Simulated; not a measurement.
```xyz
19
Lattice="22.0000 0.0000 0.0000 0.0000 19.0000 0.0000 0.0000 0.0000 2.6760" Properties=species:S:1:pos:R:3 pbc="T T T"
Ir     5.6969     9.5000     2.6760
Ir     6.9374     7.5645     1.3380
Ir     6.9374    11.4355     1.3380
Ir     8.2984     5.7302     2.6760
Ir     8.3092     9.5000     2.6760
Ir     8.2984    13.2698     2.6760
Ir     9.6579     7.5615     1.3380
Ir     9.6579    11.4385     1.3380
Ir    11.0000     5.6724     0.0000
Ir    11.0000     9.5000     0.0000
Ir    11.0000    13.3276     0.0000
Ir    12.3421     7.5615     1.3380
Ir    12.3421    11.4385     1.3380
Ir    13.7016     5.7302     0.0000
Ir    13.6908     9.5000     0.0000
Ir    13.7016    13.2698     0.0000
Ir    15.0626     7.5645     1.3380
Ir    15.0626    11.4355     1.3380
Ir    16.3031     9.5000     0.0000
```

Calculation: PBE (plane waves to 420 eV, PAW). Mesh 1×1×22. No spin polarisation, so a magnetic state wasn't tested. It repeats along c; a and b span vacuum. A model structure. Symmetry and one short period hold its shape; lower forms weren't sought. Values not marked SOC lack spin–orbit coupling. Buckling under compression is shut out by symmetry and the short period.

Task: Say what this body is, and give its properties.

Result: Bare Ir wire along [110], 19 atoms a period. An idealised model, cut from the bulk lattice.
- largest distance between nuclei across the axis = 10.61 Å
- energy over the bulk Ir = +892 meV/atom
- PBE gap = none (under 0.01 eV)
- axial stiffness dF/dε = 572 nN
